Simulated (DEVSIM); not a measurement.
System: InP p-n junction from an implanted or diffused profile, at 300 K.

| layer (left to right) | material | thickness (μm) | Nd (cm⁻³) | τn (s) | τp (s) |
|---|---|---|---|---|---|
| 1 | InP | 65.0 | 1e14 | 2.6e-8 | 2.6e-8 |

Added acceptor profile: 1.1e16 cm⁻³ × exp(−(x − 0 μm)²/(2·(0.16 μm)²)). Left contact: ohmic. Right contact: ohmic. Voltage is applied to the left contact. Recombination: SRH at mid-gap, Auger. Mobility is constant in doping. Where it depends on doping, it is μmin + (μ − μmin)/(1 + (N/Nref)^α).

This is a model device: material constants are rounded textbook-type values typed into the input, and sizes, dopings and lifetimes were drawn at random. Values at 300 K. The table also holds parameters that only a changed run uses.

| parameter | InP |
|---|---|
| gap (eV) | 1.344 |
| affinity (eV) | 4.38 |
| permittivity | 12.5 |
| Nc (cm⁻³) | 5.7e17 |
| Nv (cm⁻³) | 1.1e19 |
| μn (cm²/Vs) | 5200 |
| μp (cm²/Vs) | 170 |
| μn,min | 400 |
| μp,min | 10 |
| Nref,n | 3e17 |
| Nref,p | 4.9e17 |
| αn | 0.47 |
| αp | 0.62 |
| Cn (cm⁶/s) | 9e-31 |
| Cp (cm⁶/s) | 9e-31 |

Simulated with DEVSIM: 1D drift-diffusion, Boltzmann statistics, complete ionisation; no tunnelling, impact ionisation, image-force lowering or self-heating.

Base results: potential step across the device at zero bias (V) 0.942; dark forward voltage at 1 A/cm² (V) 0.892.

Question: What follows from this one change: straggle of the profile 0.16 → 0.08 μm?

Answer: potential step across the device at zero bias little changed (0.942 V); dark forward voltage at 1 A/cm² 0.892 → 0.879 V.

Question: What follows from this one change: doping Nd of layer 1 1e+14 → 3e+14 cm^-3?

Answer: potential step across the device at zero bias 0.942 → 0.970 V; dark forward voltage at 1 A/cm² 0.892 → 0.843 V.

Question: What follows from this one change: peak of the profile 1.1e+16 → 2.2e+16 cm^-3?

Answer: potential step across the device at zero bias 0.942 → 0.960 V; dark forward voltage at 1 A/cm² 0.892 → 0.907 V.

Question: What follows from this one change: doping-dependent mobility in place of the constant one?

Answer: potential step across the device at zero bias little changed (0.942 V); dark forward voltage at 1 A/cm² 0.892 → 0.896 V.
